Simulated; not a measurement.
System: BaTiO₃ (R3m, No. 160, 5 atoms in the cell; start COD 9014074). Method: PBEsol (plane waves, PAW).

Settings: plane-wave cutoff 520 eV, 8×8×8 k mesh, Fermi–Dirac smearing 0.01 eV, no spin polarisation, scalar-relativistic PAW data made under PBE.

Cell (relaxed at this level):

```
CELL_PARAMETERS angstrom
      2.81732     1.62658     2.30833
     -2.81732     1.62658     2.30833
      0.00000    -3.25316     2.30833
ATOMIC_POSITIONS crystal
  Ba 0.99869 0.99869 0.99869
  Ti 0.48767 0.48767 0.48767
  O  0.51057 0.51057 0.01680
  O  0.01680 0.51057 0.51057
  O  0.51057 0.01680 0.51057
```

Question: Give the computed band gap and bulk modulus.

Answer: 
* **band gap**: 2.32 eV (on the SCF k mesh)
* **bulk modulus**: 123 GPa

Note: the relaxation could not lower the start's symmetry, so the cell can be a saddle point above a distorted one; the bulk modulus is −V dP/dV from two relaxed cells at ±2 % in volume.

Spin–orbit coupling is not included.

Static lattice: no zero-point or thermal effects.

Cost on a shared machine: about 70 core-seconds (a rough figure).

The program is an electronic-structure code.
